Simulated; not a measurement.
Defect migration in monolayer 1H WSe2: Se vacancy, neutral cell. Calculation: PBE, PAW (plane waves to 420 eV).

Cell of 48 host sites held at the relaxed PBE lattice; the Γ point alone; Fermi-Dirac width 0.01 eV, spin-restricted; finite-size errors left in. Static, classical nuclei. Spin-orbit coupling is left out. The charge state is imposed; whether it is stable for some Fermi level was not computed. Forms of the defect that were not tried may lie lower.

Barriers: single points on a 2×2×1 k-point mesh through Γ at the bands' geometries (they differ from the bands' own by up to 0.06 eV, and are uncertain by about as much).

The step: a nearby Se atom hops onto the vacant site. Atoms about the jump, Cartesian Å from the middle of the jump, before and after:

```
atom     x0     y0     z0     x1     y1     z1
----  -----  -----  -----  -----  -----  -----
Se1    1.55   0.00   0.00  -1.55   0.00   0.00
W2    -0.11   0.90  -1.72   0.11   0.90  -1.72
Se3   -0.06  -2.79   0.00   0.06  -2.79   0.00
W4     1.62  -1.90  -1.67   1.66  -1.80  -1.72
W5    -1.66  -1.80  -1.72  -1.62  -1.90  -1.67
Se6   -0.05   2.78   0.00   0.05   2.78   0.00
W7     3.30   0.95  -1.63   3.22   0.90  -1.72
```

Question: Predict the transition state.

Answer: 
```json
[
 {"atom": "Se1", "x": "0.01", "y": "-0.29", "z": "0.27"},
 {"atom": "W2", "x": "0.01", "y": "0.93", "z": "-1.78"},
 {"atom": "Se3", "x": "0.00", "y": "-3.06", "z": "0.02"},
 {"atom": "W4", "x": "1.54", "y": "-1.82", "z": "-1.62"},
 {"atom": "W5", "x": "-1.55", "y": "-1.82", "z": "-1.62"},
 {"atom": "Se6", "x": "0.00", "y": "2.84", "z": "-0.06"},
 {"atom": "W7", "x": "3.25", "y": "0.92", "z": "-1.74"}
]
```
It lies 2.48 eV above the start and 2.48 eV above the end. The program found a first-order saddle point.
